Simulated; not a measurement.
A structure of fcc Cu (0 0 1) on cubic ZrO2 (0 0 1) (film strained to the substrate, faces as cut) off equilibrium:

```yaml
crystal:
  lattice:
    - [3.61756, 0.00000, 0.00300]
    - [0.00000, 3.61756, -0.05159]
    - [-0.88292, -0.37802, 25.78701]
  atoms:
    - { symbol: O, position: [0.54465, 0.96391, 0.14025] }
    - { symbol: O, position: [0.03868, 0.45878, 0.11740] }
    - { symbol: O, position: [0.99408, 0.42611, 0.01306] }
    - { symbol: O, position: [0.50501, 0.93556, 0.03783] }
    - { symbol: O, position: [0.59060, 0.00417, 0.34834] }
    - { symbol: O, position: [0.08497, 0.49043, 0.32387] }
    - { symbol: O, position: [0.05189, 0.47907, 0.22079] }
    - { symbol: O, position: [0.55667, 0.98412, 0.24387] }
    - { symbol: O, position: [0.64101, 0.92304, 0.56922] }
    - { symbol: O, position: [0.13051, 0.45580, 0.52691] }
    - { symbol: O, position: [0.10503, 0.56180, 0.42737] }
    - { symbol: O, position: [0.61066, 0.06471, 0.45288] }
    - { symbol: Zr, position: [0.05557, 0.97003, 0.17929] }
    - { symbol: Zr, position: [0.53166, 0.44504, 0.07658] }
    - { symbol: Zr, position: [0.10048, 0.05862, 0.38750] }
    - { symbol: Zr, position: [0.57667, 0.49323, 0.28294] }
    - { symbol: Zr, position: [0.62172, 0.57674, 0.49086] }
    - { symbol: Cu, position: [0.17077, 0.57823, 0.68472] }
    - { symbol: Cu, position: [0.67124, 0.07836, 0.68415] }
    - { symbol: Cu, position: [0.65447, 0.52625, 0.61818] }
    - { symbol: Cu, position: [0.14520, 0.03681, 0.58611] }
    - { symbol: Cu, position: [0.20245, 0.61560, 0.82407] }
    - { symbol: Cu, position: [0.70409, 0.11665, 0.82407] }
    - { symbol: Cu, position: [0.68696, 0.59754, 0.75389] }
    - { symbol: Cu, position: [0.18763, 0.09718, 0.75448] }
    - { symbol: Cu, position: [0.25033, 0.67317, 0.96326] }
    - { symbol: Cu, position: [0.72250, 0.12240, 0.96576] }
    - { symbol: Cu, position: [0.71520, 0.63478, 0.89458] }
    - { symbol: Cu, position: [0.22099, 0.13187, 0.89440] }
```

Method: PBE (plane waves to 420 eV, PAW). Spin–orbit coupling is left out; the runs are not spin-polarised. Its k-point mesh 9×9×1, Fermi–Dirac width 0.05 eV.

Problem. What forces act on the atoms (eV/Å, in the order given), and what is the pressure?

Solution. 
```json
[
 {"atom": "O1", "Fx": "-0.015", "Fy": "-0.006", "Fz": "0.063"},
 {"atom": "O2", "Fx": "0.016", "Fy": "-0.011", "Fz": "-0.156"},
 {"atom": "O3", "Fx": "-0.018", "Fy": "0.062", "Fz": "0.184"},
 {"atom": "O4", "Fx": "0.042", "Fy": "0.022", "Fz": "0.022"},
 {"atom": "O5", "Fx": "0.013", "Fy": "0.076", "Fz": "0.194"},
 {"atom": "O6", "Fx": "-0.011", "Fy": "0.028", "Fz": "-0.243"},
 {"atom": "O7", "Fx": "0.029", "Fy": "0.023", "Fz": "-0.316"},
 {"atom": "O8", "Fx": "0.004", "Fy": "0.006", "Fz": "0.050"},
 {"atom": "O9", "Fx": "0.016", "Fy": "0.248", "Fz": "-0.088"},
 {"atom": "O10", "Fx": "-0.010", "Fy": "0.074", "Fz": "-0.095"},
 {"atom": "O11", "Fx": "0.012", "Fy": "0.033", "Fz": "-0.112"},
 {"atom": "O12", "Fx": "0.005", "Fy": "-0.153", "Fz": "0.263"},
 {"atom": "Zr13", "Fx": "-0.020", "Fy": "0.015", "Fz": "0.304"},
 {"atom": "Zr14", "Fx": "-0.003", "Fy": "-0.035", "Fz": "-0.138"},
 {"atom": "Zr15", "Fx": "-0.006", "Fy": "-0.034", "Fz": "-0.212"},
 {"atom": "Zr16", "Fx": "-0.021", "Fy": "-0.054", "Fz": "0.227"},
 {"atom": "Zr17", "Fx": "0.010", "Fy": "-0.156", "Fz": "-0.325"},
 {"atom": "Cu18", "Fx": "0.004", "Fy": "-0.027", "Fz": "-0.296"},
 {"atom": "Cu19", "Fx": "-0.010", "Fy": "-0.262", "Fz": "0.085"},
 {"atom": "Cu20", "Fx": "-0.011", "Fy": "0.268", "Fz": "0.172"},
 {"atom": "Cu21", "Fx": "-0.010", "Fy": "-0.017", "Fz": "0.063"},
 {"atom": "Cu22", "Fx": "-0.003", "Fy": "-0.001", "Fz": "0.032"},
 {"atom": "Cu23", "Fx": "-0.015", "Fy": "-0.024", "Fz": "0.047"},
 {"atom": "Cu24", "Fx": "-0.007", "Fy": "-0.020", "Fz": "-0.090"},
 {"atom": "Cu25", "Fx": "0.005", "Fy": "0.003", "Fz": "0.004"},
 {"atom": "Cu26", "Fx": "-0.244", "Fy": "-0.192", "Fz": "0.302"},
 {"atom": "Cu27", "Fx": "0.188", "Fy": "0.144", "Fz": "0.216"},
 {"atom": "Cu28", "Fx": "0.179", "Fy": "-0.177", "Fz": "-0.114"},
 {"atom": "Cu29", "Fx": "-0.120", "Fy": "0.167", "Fz": "-0.045"}
]
```

Pressure: 0.69 GPa.
